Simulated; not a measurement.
Start of a relaxation of (MgTe)11/(CdTe)7 zinc blende (111) superlattice on CdTe (MgTe held in this type, which need not be the stable form):

```
CELL_PARAMETERS angstrom
      4.68105     0.00000     0.00000
     -2.34052     4.05391     0.00000
      0.00000     0.00000    67.60945
ATOMIC_POSITIONS crystal
  Mg 0.00000 0.00000 0.00000
  Te 0.00000 0.00000 0.04120
  Mg 0.33333 0.66667 0.05493
  Te 0.33333 0.66667 0.09614
  Mg 0.66667 0.33333 0.10987
  Te 0.66667 0.33333 0.15107
  Mg 0.00000 0.00000 0.16480
  Te 0.00000 0.00000 0.20600
  Mg 0.33333 0.66667 0.21974
  Te 0.33333 0.66667 0.26094
  Mg 0.66667 0.33333 0.27467
  Te 0.66667 0.33333 0.31587
  Mg 0.00000 0.00000 0.32961
  Te 0.00000 0.00000 0.37081
  Mg 0.33333 0.66667 0.38454
  Te 0.33333 0.66667 0.42574
  Mg 0.66667 0.33333 0.43948
  Te 0.66667 0.33333 0.48068
  Mg 0.00000 0.00000 0.49441
  Te 0.00000 0.00000 0.53561
  Mg 0.33333 0.66667 0.54935
  Te 0.33333 0.66667 0.59055
  Cd 0.66667 0.33333 0.60468
  Te 0.66667 0.33333 0.64708
  Cd 0.00000 0.00000 0.66121
  Te 0.00000 0.00000 0.70361
  Cd 0.33333 0.66667 0.71774
  Te 0.33333 0.66667 0.76014
  Cd 0.66667 0.33333 0.77427
  Te 0.66667 0.33333 0.81667
  Cd 0.00000 0.00000 0.83080
  Te 0.00000 0.00000 0.87320
  Cd 0.33333 0.66667 0.88734
  Te 0.33333 0.66667 0.92973
  Cd 0.66667 0.33333 0.94387
  Te 0.66667 0.33333 0.98627
```

These are PBE (plane waves to 420 eV, PAW) values and carry that method's errors. No spin–orbit coupling. Its k-point mesh 6×6×1, Fermi–Dirac width 0.01 eV.

Held fixed: cell quantities a, b, angles; free forces relaxed under 0.02 eV/Å.

### Question
What does it relax into, and how much energy is released?

### Answer
The energy falls by 0.037 eV, and the end has space group P3m1, which the start had and the run cannot lower.

```
CELL_PARAMETERS angstrom
      4.68105     0.00000     0.00000
     -2.34052     4.05391     0.00000
      0.00000     0.00000    67.50571
ATOMIC_POSITIONS crystal
  Mg 0.00000 0.00000 0.99957
  Te 0.00000 0.00000 0.04142
  Mg 0.33333 0.66667 0.05457
  Te 0.33333 0.66667 0.09637
  Mg 0.66667 0.33333 0.10951
  Te 0.66667 0.33333 0.15131
  Mg 0.00000 0.00000 0.16445
  Te 0.00000 0.00000 0.20624
  Mg 0.33333 0.66667 0.21938
  Te 0.33333 0.66667 0.26118
  Mg 0.66667 0.33333 0.27431
  Te 0.66667 0.33333 0.31610
  Mg 0.00000 0.00000 0.32923
  Te 0.00000 0.00000 0.37102
  Mg 0.33333 0.66667 0.38414
  Te 0.33333 0.66667 0.42593
  Mg 0.66667 0.33333 0.43905
  Te 0.66667 0.33333 0.48084
  Mg 0.00000 0.00000 0.49397
  Te 0.00000 0.00000 0.53577
  Mg 0.33333 0.66667 0.54880
  Te 0.33333 0.66667 0.59056
  Cd 0.66667 0.33333 0.60476
  Te 0.66667 0.33333 0.64713
  Cd 0.00000 0.00000 0.66125
  Te 0.00000 0.00000 0.70368
  Cd 0.33333 0.66667 0.71782
  Te 0.33333 0.66667 0.76026
  Cd 0.66667 0.33333 0.77440
  Te 0.66667 0.33333 0.81684
  Cd 0.00000 0.00000 0.83097
  Te 0.00000 0.00000 0.87342
  Cd 0.33333 0.66667 0.88755
  Te 0.33333 0.66667 0.92998
  Cd 0.66667 0.33333 0.94418
  Te 0.66667 0.33333 0.98667
```
